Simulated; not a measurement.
Starting structure for Cl on the 1x1 (0001) surface of hcp Ti, one in a 2x2 cell, started at the site 'hollow Ti-Ti-Ti over Ti at depth 2.2 Å'.

```xyz
17
Lattice="5.8773 0.0000 0.0000 -2.9386 5.0899 0.0000 0.0000 0.0000 26.0000" Properties=species:S:1:pos:R:3 pbc="T T T"
Ti     1.4693     0.8483     9.6168
Ti     0.0000     3.3932     9.6168
Ti     4.4080     0.8483     9.6168
Ti     2.9386     3.3932     9.6168
Ti     0.0000     1.6966    11.7793
Ti    -1.4693     4.2416    11.7793
Ti     2.9386     1.6966    11.7793
Ti     1.4693     4.2416    11.7793
Ti     1.4693     0.8483    14.2207
Ti     0.0000     3.3932    14.2207
Ti     4.4080     0.8483    14.2207
Ti     2.9386     3.3932    14.2207
Ti     0.0000     1.6966    16.3832
Ti    -1.4693     4.2416    16.3832
Ti     2.9386     1.6966    16.3832
Ti     1.4693     4.2416    16.3832
Cl     1.4693     0.8483    18.4632
```

Method: PBE (plane waves to 420 eV, PAW).

Set-up: 17 atoms, 6.8 Å thick at the start under the adsorbate (thin: gaps and levels are the slab's own); mesh 6x6x1; 0.1 eV smearing; dipole correction on; 8 atoms held, the rest relaxed; held to the start's symmetry, so lower structures may exist; no spin, no spin-orbit, no U, no dispersion correction. Held atoms (counted from 1): 1, 2, 3, 4, 5, 6, 7, 8.

**Question.** Which atoms move most when this structure relaxes, how far, and what energy is gained?

**Answer.** the energy falls by 0.30 eV. At the end it is bonded to 3 Ti. In PBE this state lies 0.09 eV over the lowest of the starts that converged ('hollow Ti-Ti-Ti'). Moves over a fifth of the largest (Å, atoms counted from 1):

```
atom     Δx     Δy     Δz
----  -----  -----  -----
Ti16   0.00   0.00  -0.19
Cl17   0.00   0.00  -0.15
Ti13  -0.04   0.02   0.12
Ti14   0.00  -0.05   0.12
Ti15   0.04   0.02   0.12
Ti9    0.00   0.00   0.11
Ti10  -0.04  -0.02  -0.04
Ti11   0.00   0.04  -0.04
Ti12   0.04  -0.02  -0.04
```

Path of the relaxation:

| step | E − E_final (eV) | largest force component (eV/Å) |
|---|---|---|
| 1 | 0.298 | 1.184 |
| 2 | 0.024 | 0.188 |
| 3 | 0.001 | 0.061 |
| 4 | 0.000 | 0.012 |
